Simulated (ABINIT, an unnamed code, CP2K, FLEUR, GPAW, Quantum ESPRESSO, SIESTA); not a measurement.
One structure in several programs: Y2C (P1, 3 atoms in the cell)

Self-consistent single point.

```xyz
3
Lattice="1.8101 1.0451 6.1169 -1.8101 1.0451 6.1169 0.0000 -2.0902 6.1169" Properties=species:S:1:pos:R:3 pbc="T T T"
Y      0.0593     0.0851    13.6033
Y      0.0447     0.0467     4.7697
C     -0.1039    -0.1318    -0.0223
```

All programs got the same cell, k-point mesh and kind of occupations (in the unnamed code's words: kpoints.mp_grid.grid = 6 6 6; scf.occupations.method = gaussian; scf.occupations.width = 0.272 eV); potentials, basis and cutoffs are each program's usual ones.

| code | model | pressure (GPa) | largest force (eV/Å) | k-points | cutoff |
|---|---|---|---|---|---|
| Quantum ESPRESSO | PBEsol, SSSP 1.1.2 efficiency (PBE) pseudopotentials | -2.18 | 1.099 | 112 | 45 Ry |
| FLEUR | PBEsol, all-electron FLAPW (FLEUR), scalar-relativistic valence | – | 1.096 | 112 | Kmax 4.1 1/bohr |
| CP2K | PBEsol, GPW, DZVP-MOLOPT-SR-GTH basis, GTH-PBE potentials (GTH_POTENTIALS) | -2.00 | 1.083 | 112 | grid 500 Ry |
| ABINIT | PBEsol, PAW (JTH v2.0 PBE PAW, files made for PBE) | -2.27 | 1.098 | 112 | 42 Ry |
| unnamed code | PBEsol, PAW files made with PBE | -2.21 | 1.097 | 112 | 420 eV |
| GPAW | PBEsol, GPAW PAW datasets PBEsol (made by gpaw-setup) | – | 1.090 | 112 | 900 eV |
| SIESTA | GGA PBEsol, numerical atomic orbitals TZP, PseudoDojo PBEsol standard norm-conserving potentials (rewritten from UPF to PSML) | -3.04 | 1.203 | 132 | grid 350 Ry |

Size of the force on each atom (eV/Å): Sizes of forces hide their directions.

```csv
code,Y1,Y2,C3
Quantum ESPRESSO,0.567,0.667,1.099
FLEUR,0.571,0.667,1.096
CP2K,0.542,0.663,1.083
ABINIT,0.566,0.667,1.098
unnamed code,0.568,0.666,1.097
GPAW,0.573,0.663,1.090
SIESTA,0.595,0.729,1.203
```

A dash marks a value that a program does not give, or that is left out as unsure.

The spread over the programs that give each value: pressure within 1.04 GPa; largest force within 0.120 eV/Å.

The starting cell comes from a database of computed structures (which also holds hypothetical and non-ambient phases and stackings), without a prior relaxation at this level. Its atoms were displaced at random from the sites of space group no. 166. On the unnamed code's run: In the base run, forces exceed 1 eV/Å.

Q: Why do the programs differ, and what cannot be compared?

A: Differences of this kind can come from the potentials, where these differ, and from what each basis and cutoff leave unconverged. The zero of total energies and Fermi levels follows the potentials and each program's conventions, so they are not compared here. CP2K and SIESTA use small atom-centred bases, whose incompleteness enters pressures, forces and empty levels differently from a plane-wave cutoff. FLEUR treats all electrons, but the usual bases taken here (sphere radii, linearisation, local orbitals, empty states) were not tested for convergence, so the values are no reference for the others. The unnamed code's pressure is given at a fixed set of plane waves, as the other plane-wave codes print theirs; with its correction for the finite basis it is -2.16 GPa. The pressure of GPAW is left out: its cutoff lies under the one at which its stress was checked. The programs reduce the same mesh by symmetry to different extents, which changes the work and not the result. In the force vectors, SIESTA (by 0.105) lies more than 0.08 eV/Å from the median of the plane-wave programs.

The unnamed code is an electronic-structure program.

Keys are those of the unnamed code.
